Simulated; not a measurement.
Cell and atoms of liquid or glassy (it is in mid-quench) Ge27Se27: The frame is taken from the quench, at a set temperature of 585 K (mean kinetic temperature of the ramp that ends there 660 K), run with the CHGNet potential and a short-range wall. The volume is set by the preparation, not predicted. It is a model cell: composition and starting density were chosen by hand, and all elements were melted together. Levels lie close to the Fermi energy in this frame, and no moments were tried. The stretch lasted under a few ps.

```yaml
crystal:
  lattice:
    - [11.44656, 0.00000, 0.00000]
    - [0.00000, 11.44656, 0.00000]
    - [0.00000, 0.00000, 11.44656]
  atoms:
    - { symbol: Ge, position: [0.02888, 0.70785, 0.03907] }
    - { symbol: Ge, position: [0.32006, 0.43519, 0.74251] }
    - { symbol: Ge, position: [0.44335, 0.99608, 0.90319] }
    - { symbol: Ge, position: [0.60162, 0.57147, 0.09774] }
    - { symbol: Ge, position: [0.82133, 0.12938, 0.65194] }
    - { symbol: Ge, position: [0.90688, 0.32920, 0.12123] }
    - { symbol: Ge, position: [0.21694, 0.74349, 0.60644] }
    - { symbol: Ge, position: [0.25597, 0.84071, 0.21598] }
    - { symbol: Ge, position: [0.47609, 0.79901, 0.02865] }
    - { symbol: Ge, position: [0.31344, 0.14614, 0.10951] }
    - { symbol: Ge, position: [0.61436, 0.14361, 0.67150] }
    - { symbol: Ge, position: [0.78566, 0.18091, 0.98096] }
    - { symbol: Ge, position: [0.82174, 0.60962, 0.65185] }
    - { symbol: Ge, position: [0.00980, 0.22303, 0.43158] }
    - { symbol: Ge, position: [0.31877, 0.67573, 0.93626] }
    - { symbol: Ge, position: [0.72028, 0.05145, 0.33750] }
    - { symbol: Ge, position: [0.12209, 0.26219, 0.75519] }
    - { symbol: Ge, position: [0.39931, 0.84961, 0.74340] }
    - { symbol: Ge, position: [0.77427, 0.86762, 0.09799] }
    - { symbol: Ge, position: [0.78690, 0.55284, 0.42333] }
    - { symbol: Ge, position: [0.56439, 0.40397, 0.50656] }
    - { symbol: Ge, position: [0.26310, 0.35486, 0.47345] }
    - { symbol: Ge, position: [0.63718, 0.78454, 0.53792] }
    - { symbol: Ge, position: [0.63128, 0.72409, 0.32253] }
    - { symbol: Ge, position: [0.54173, 0.37860, 0.24607] }
    - { symbol: Ge, position: [0.05650, 0.50889, 0.53758] }
    - { symbol: Ge, position: [0.01189, 0.44218, 0.91618] }
    - { symbol: Se, position: [0.17171, 0.54351, 0.06365] }
    - { symbol: Se, position: [0.17734, 0.22854, 0.97082] }
    - { symbol: Se, position: [0.29154, 0.21710, 0.65249] }
    - { symbol: Se, position: [0.20491, 0.90855, 0.72811] }
    - { symbol: Se, position: [0.51190, 0.21015, 0.07398] }
    - { symbol: Se, position: [0.75412, 0.36754, 0.28920] }
    - { symbol: Se, position: [0.65126, 0.00965, 0.85954] }
    - { symbol: Se, position: [0.04929, 0.86901, 0.15101] }
    - { symbol: Se, position: [0.44771, 0.24580, 0.41081] }
    - { symbol: Se, position: [0.55398, 0.33478, 0.71051] }
    - { symbol: Se, position: [0.08763, 0.37395, 0.30904] }
    - { symbol: Se, position: [0.61932, 0.65542, 0.71818] }
    - { symbol: Se, position: [0.08373, 0.73035, 0.44228] }
    - { symbol: Se, position: [0.47628, 0.51883, 0.92009] }
    - { symbol: Se, position: [0.24619, 0.05164, 0.29177] }
    - { symbol: Se, position: [0.95739, 0.10106, 0.81602] }
    - { symbol: Se, position: [0.76865, 0.39653, 0.94568] }
    - { symbol: Se, position: [0.91619, 0.06458, 0.29553] }
    - { symbol: Se, position: [0.85198, 0.30822, 0.54958] }
    - { symbol: Se, position: [0.50696, 0.98012, 0.58281] }
    - { symbol: Se, position: [0.36980, 0.53479, 0.54018] }
    - { symbol: Se, position: [0.06066, 0.58851, 0.73506] }
    - { symbol: Se, position: [0.44632, 0.65576, 0.22398] }
    - { symbol: Se, position: [0.81019, 0.94292, 0.54682] }
    - { symbol: Se, position: [0.81267, 0.68501, 0.22445] }
    - { symbol: Se, position: [0.58040, 0.93329, 0.20534] }
    - { symbol: Se, position: [0.84031, 0.76214, 0.91986] }
```

Computed with PBE, scalar-relativistic without spin-orbit coupling, PAW (unnamed code default set, large-core Se) (plane waves to 420 eV). Sampling: one k-point at (1/4, 1/4, 1/4); Fermi-Dirac width 0.05 eV; no spin polarisation. One k-point is coarse where levels lie close to the Fermi energy, as here: forces can move by some tenths of an eV/Å on a denser mesh.

Problem. What static pressure (without the ions' kinetic part) does the frame have on this sampling and cutoff?

Solution. 0.87 GPa

Problem. Give the forces on the atoms.

Solution. 
| atom | Fx | Fy | Fz |
|---|---|---|---|
| Ge1 | -0.98 | -0.52 | -0.99 |
| Ge2 | 0.39 | 0.10 | -0.09 |
| Ge3 | -0.06 | 0.07 | 0.91 |
| Ge4 | 0.29 | -0.36 | -0.59 |
| Ge5 | 0.89 | -0.69 | 0.18 |
| Ge6 | -0.02 | -0.28 | 0.52 |
| Ge7 | -0.15 | -0.69 | -0.11 |
| Ge8 | -0.29 | 0.31 | 0.48 |
| Ge9 | 0.48 | 0.44 | 0.56 |
| Ge10 | 0.36 | -0.54 | -0.24 |
| Ge11 | -0.70 | -1.23 | 0.54 |
| Ge12 | 0.29 | -0.13 | 0.07 |
| Ge13 | -0.23 | 0.33 | 0.33 |
| Ge14 | 0.57 | -1.19 | 0.20 |
| Ge15 | -0.20 | -0.86 | -0.28 |
| Ge16 | -0.98 | 0.51 | 1.18 |
| Ge17 | -1.57 | 0.36 | 0.85 |
| Ge18 | 1.21 | -0.37 | -0.37 |
| Ge19 | 0.56 | 0.32 | -0.05 |
| Ge20 | -0.17 | -0.25 | -0.28 |
| Ge21 | -0.10 | 0.82 | 0.02 |
| Ge22 | -0.33 | -0.02 | -0.15 |
| Ge23 | -0.03 | 1.02 | 1.15 |
| Ge24 | -0.64 | 0.42 | 0.11 |
| Ge25 | -0.29 | -0.39 | -0.87 |
| Ge26 | -0.09 | 0.02 | -1.15 |
| Ge27 | 0.19 | -0.37 | -0.25 |
| Se28 | -0.03 | 0.61 | -0.20 |
| Se29 | -0.41 | 0.36 | 0.33 |
| Se30 | 0.58 | -0.86 | -0.41 |
| Se31 | -1.68 | 1.31 | 0.25 |
| Se32 | -0.05 | 0.60 | 0.64 |
| Se33 | 0.38 | -0.37 | -0.30 |
| Se34 | -0.04 | 0.46 | -0.05 |
| Se35 | 0.26 | 0.96 | 0.12 |
| Se36 | 0.60 | -0.41 | -0.53 |
| Se37 | -0.15 | 0.72 | 0.86 |
| Se38 | -0.40 | 0.30 | -1.12 |
| Se39 | 0.20 | 0.11 | -0.48 |
| Se40 | 0.12 | -0.45 | 0.22 |
| Se41 | -0.50 | 0.29 | 0.00 |
| Se42 | 0.33 | 0.03 | -0.57 |
| Se43 | -0.45 | 0.27 | -0.20 |
| Se44 | 0.22 | 0.13 | -0.40 |
| Se45 | 1.10 | 0.34 | -0.95 |
| Se46 | -0.22 | 0.66 | 0.28 |
| Se47 | -0.48 | -0.27 | -0.26 |
| Se48 | 0.52 | -0.20 | 0.24 |
| Se49 | 0.09 | 0.49 | 1.01 |
| Se50 | -0.14 | -0.11 | 0.17 |
| Se51 | 0.37 | -0.53 | -0.58 |
| Se52 | 0.57 | -0.18 | -0.24 |
| Se53 | 0.01 | -0.37 | 0.57 |
| Se54 | 0.76 | -0.72 | -0.09 |
(forces in eV/Å)
